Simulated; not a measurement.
# CaO: energy against volume

CaO (rock salt, Fm-3m, 14.092 Å³/atom at rest, cube axes along x, y and z) under an equal strain ε along all three axes. PBE in a plane-wave DFT program (PAW, default set), 420 eV, 12×12×12 Γ-centred mesh, Fermi-Dirac smearing 0.05 eV; ions are relaxed within the symmetry of each cell.

Here V stands for volume and E for E less E0.

| volume (Å³/atom) | E less E0 (meV/atom) | pressure (GPa) |
|---|---|---|
| 12.861 | ? | ? |
| 13.263 | 17.90 | 7.29 |
| 13.467 | 9.88 | 5.28 |
| 13.673 | 4.31 | 3.40 |
| 13.881 | 1.09 | 1.64 |
| 14.092 | 0.00 | 0.00 |
| 14.304 | 1.03 | -1.53 |
| 14.519 | 4.03 | -2.95 |
| 14.735 | 8.92 | -4.27 |
| 14.954 | 15.66 | -5.50 |

Taking the third-order Birch-Murnaghan form, a cubic in V^(-2/3) for E over the 9 complete rows: With u = V^(-2/3) - 0.171, the rows have u = 0.007473, 0.005666, 0.003887, 0.002136, 0.000403, -0.001295, -0.002974, -0.004620, -0.006249. Least squares gives E = 0.054 - 286.76·u + 355413·u² + 310700·u³. Residuals (row less fit): 0.011, -0.016, -0.017, 0.024, 0.004, 0.009, -0.012, -0.014, 0.011; standard error 0.019 (degrees of freedom: 5). Its minimum lies at u = 0.000403, so V0 = (0.171403)^(-3/2) = 14.09. There d²E/du² = 711600, so B0 = (4/9) × 14.09^(-7/3) × 711600 × 0.160218 = 106 GPa (the last factor turns the table's units into GPa).

### Question
What does the fit predict for E at V = 12.861, and how far is the calculated value from it?

### Answer
u = 0.011173, so E = 0.054 - 286.76 × 0.011173 + 355413 × 0.011173² + 310700 × 0.011173³ = 41.652 meV/atom. The calculation gives 41.63 meV/atom, 0.022 meV/atom below the prediction (0.1 % of the range of E in the table). The row lies outside the fitted rows, so this is an extrapolation. From the scatter of the fitted rows alone, a prediction at this place has a standard error of 0.092 meV/atom, so the miss is 0.2 times that.

Other structures, which can take over under pressure, weren't tried. Rows are the converged runs of the series near zero and its far end; series whose fitted rows scatter by over a few per cent of the range, as at a crossing or softening among them, aren't shown in this form.
